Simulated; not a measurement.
# Effect of C on a Si site (antisite), symmetric start on SiC

The parent structure is a 24-atom supercell of SiC in the wurtzite structure (space group P6_3mc, No. 186; a = 3.076 Å, c = 5.048 Å) at its relaxed geometry.

The change: a neutral C on a Si site (antisite), symmetric start, atoms relaxed at fixed cell.

Computed with plane-wave PAW DFT at the PBEsol level (unnamed code 420 eV), spin-orbit coupling left out. Γ-centred 4×4×5 mesh, Fermi–Dirac width 0.01 eV.

The pressure goes from zero to -8.7 GPa and the gap of the supercell drops by 0.03 eV (2.12 eV → 2.09 eV). The energy gained by relaxation amounts to 1.29 eV and the largest displacement of a host atom from its site in the perfect cell comes out as 0.23 Å. The mean distance from the defect site to its nearest host atoms drops by 0.21 Å to 1.68 Å.

Final structure:

```
CELL_PARAMETERS angstrom
      4.61385    -2.66381    -5.04769
      3.07590     5.32762     0.00000
      1.53795    -2.66381     5.04769
ATOMIC_POSITIONS crystal
  C  0.10992 0.27711 0.10989
  Si 0.78331 0.44342 0.78541
  Si 0.44254 0.60380 0.44473
  Si 0.10821 0.77721 0.10531
  Si 0.78197 0.94804 0.77859
  Si 0.44068 0.11623 0.43800
  Si 0.72966 0.30542 0.22303
  Si 0.38494 0.47070 0.89751
  Si 0.05559 0.63202 0.54818
  Si 0.72178 0.80600 0.22147
  Si 0.38349 0.97678 0.89273
  Si 0.05503 0.14413 0.55812
  C  0.90143 0.38288 0.53050
  C  0.57248 0.54726 0.19692
  C  0.23558 0.71402 0.85660
  C  0.90592 0.88054 0.52348
  C  0.57155 0.05027 0.19201
  C  0.22186 0.22176 0.88734
  C  0.87849 0.24695 0.98891
  C  0.51578 0.40631 0.64828
  C  0.17355 0.54371 0.28332
  C  0.84513 0.74399 0.96955
  C  0.50672 0.91348 0.63467
  C  0.17358 0.09835 0.28706
```

Cost of the whole job for the changed cell (relaxation, final SCF and bands): around 18 core-minutes (rough).

In so small a cell the defect repeats every few ångströms: this is an ordered compound, not a dilute defect. The defect started on the ideal lattice site. The supercell with the defect has no symmetry (P1), so none held the atoms during relaxation; other starting distortions were not tried. Seeded moments were not kept for C on a Si site (antisite). The defect cell is spin-polarised and ends with 0.0 μB.
